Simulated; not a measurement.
# Ir: response to strain and stress

Consider Ir in the fcc (Cu type) structure (space group Fm-3m, No. 225; a = 3.8713 Å; relaxed with 0.1 eV smearing). Axes: x, y, z lie along the cube axes.

Strains are applied to the cell and any free atomic positions relax; under stress the whole cell relaxes.

All numbers come from PBE (PAW, no SOC), earlier PAW set.

Candidates:
(a) uniaxial stress, 8 GPa tension along x
(b) isotropic strain −1.30 %
(c) isotropic strain +3.48 %
(d) tensor shear ε_xz = +0.75 %
(e) strain tensor (xx, yy, zz, yz, xz, xy) = (+1.00, −0.75, −0.02, +0.65, +0.22, −0.25) %

Notes on the quantities. energy relative to the base: free energy F.

Task: Order them by energy relative to the base, lowest first.

Result: (d) tensor shear ε_xz = +0.75 % (+2.6 meV/atom), (e) strain tensor (xx, yy, zz, yz, xz, xy) = (+1.00, −0.75, −0.02, +0.65, +0.22, −0.25) % (+5.1 meV/atom), (a) uniaxial stress, 8 GPa tension along x (+6.6 meV/atom), (b) isotropic strain −1.30 % (+25 meV/atom), (c) isotropic strain +3.48 % (+148 meV/atom)

Beyond what the load breaks, stability against distortions was not tested. The final runs are not spin-polarised.
